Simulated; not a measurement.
The parent structure is CeO2 in the fluorite structure (space group Fm-3m, No. 225; a = 5.4643 Å). Axes: x, y, z lie along the cube axes.

(Cell as relaxed with PBE.)

Levels (PAW): PBE (420 eV, without spin-orbit coupling); r2SCAN (500 eV, no spin-orbit coupling).

Each level relaxes its own structure.

```
base                      PBE    r2SCAN
-------------------  --------  --------
volume per atom      13.60 Å³  13.40 Å³
lattice parameter a  546.4 pm  543.7 pm
band gap              1.89 eV   2.20 eV
```

Now apply this change: a free-standing slab of 1 layer (3 atoms, 3 a layer) is cut normal to [111], with 15 Å of vacuum and the in-plane cell held at bulk.

| quantity | PBE | r2SCAN |
|---|---|---|
| gap character | indirect, K–Γ (36 % along) → Γ | indirect, K–Γ (36 % along) → Γ |
| smallest direct gap | 1.85 eV | 2.16 eV |
| band gap | 1.78 eV | 2.08 eV |
| shift of the gap caused by the change | -0.12 eV | -0.12 eV |

PBE's smallest direct gap lies 0.31 eV below r2SCAN's; PBE's band gap lies 0.305 eV below r2SCAN's; the two agree on the gap character and shift of the gap caused by the change. Neither level is exact; r2SCAN is the comparison here, not a measurement.

No phonon test of stability was made. The final runs are not spin-polarised, which suits CeO2: Ce4+ has an empty 4f shell and carries no moment. k-point labels follow each cell's own Brillouin zone.
